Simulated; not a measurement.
Converging the k-point mesh at a smearing width of 0.05 eV: CuZn (P4mm, 2 atoms in the cell)

```xyz
2
Lattice="2.9411 0.0000 0.0000 0.0000 2.9411 0.0000 0.0000 0.0000 2.9411" Properties=species:S:1:pos:R:3 pbc="T T T"
Zn     1.4706     1.4706     1.5206
Cu     0.0000     0.0000     0.0000
```

Method of the run: PBE, PAW files (plane waves).

Base settings: basis.ecutwfc = 420 eV; kpoints.mp_grid.grid = 11 11 11; hamiltonian.xc = pbe; hamiltonian.pseudopotentials = {kind: paw} (the program's default PAW files); scf.occupations.method = gaussian; scf.occupations.width = 0.1 eV.

In this ladder: scf.occupations.width = 0.05 eV.

The second cell is the first with its lattice scaled by 0.98.

Only quantities that move along the ladder and can be compared are tabulated.

The count of work is k-points × plane waves × bands × iterations; it is no time. 

The starting cell has typed, rounded lattice constants, without a prior relaxation at this level. Its lattice was rescaled by up to half a per cent. One atom was moved a little off its site on purpose. Spin polarisation is off. The program's pressure includes its estimate of the finite-basis (Pulay) stress.

Steps (kpoints.mp_grid.grid): 4 4 4; 5 5 5; 6 6 6; 7 7 7; 8 8 8; 10 10 10; 12 12 12; 15 15 15; 18 18 18; 22 22 22; 26 26 26.

Problem. What is the coarsest kpoints.mp_grid.grid that holds the forces within 0.005 eV/Å?

Solution. Not settled: the last two steps still differ by 0.003 eV/Å, over half the tolerance, so the ladder does not show it.

Problem. What is the coarsest kpoints.mp_grid.grid that holds the pressure within 0.05 GPa of the last step, with all finer ones?

Solution. 22 22 22; the step before is off by 0.09 GPa.

Problem. What is the coarsest kpoints.mp_grid.grid that holds the energy of the compressed cell less the first within 1 meV/atom of the last step, with all finer ones?

Solution. 10 10 10, at 0.086 of the last step's count of work; the step before is off by 1.9 meV/atom.

```csv
kpoints.mp_grid.grid,free energy less the last step's (meV/atom),energy of the compressed cell less the first (meV/atom),pressure (GPa),largest difference of a force vector from the last step's (eV/Å),count of work / last
4 4 4,-24.04,29.25,1.97,0.021,0.011
5 5 5,-3.83,37.26,3.64,0.001,0.011
6 6 6,41.24,35.81,3.56,0.024,0.024
7 7 7,-8.76,32.87,2.75,0.007,0.024
8 8 8,-5.20,35.19,3.25,0.001,0.046
10 10 10,2.29,33.59,2.91,0.002,0.086
12 12 12,1.14,34.14,3.05,0.010,0.13
15 15 15,-1.39,33.47,2.91,0.000,0.20
18 18 18,-0.90,33.81,2.98,0.001,0.37
22 22 22,-0.55,33.45,2.90,0.003,0.64
26 26 26,0.00,33.29,2.88,0.000,1.0
```

The energy difference between the two cells stays within 1 meV/atom of the last step's from 10 10 10 on, the total only from 18 18 18 on: much of the error is common to both cells and cancels.

Keys are those of the program.
